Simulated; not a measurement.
We consider FeS (P4/nmm, No. 129), described by PBE-D3(BJ) (PAW).

Run with plane-wave cutoff 500 eV, scalar-relativistic PAW data made under PBE.

Computed at the level's own relaxed cell.

**Question.** Estimate the equilibrium volume per atom, equilibrium lattice constant a and c axis length that the calculation returns.

**Answer.** 
* **equilibrium volume per atom**: 15.44 Å³/atom
* **equilibrium lattice constant a**: 3.565 Å
* **c axis length**: 4.859 Å

Note: the volume lies 9 % below that of the published cell.
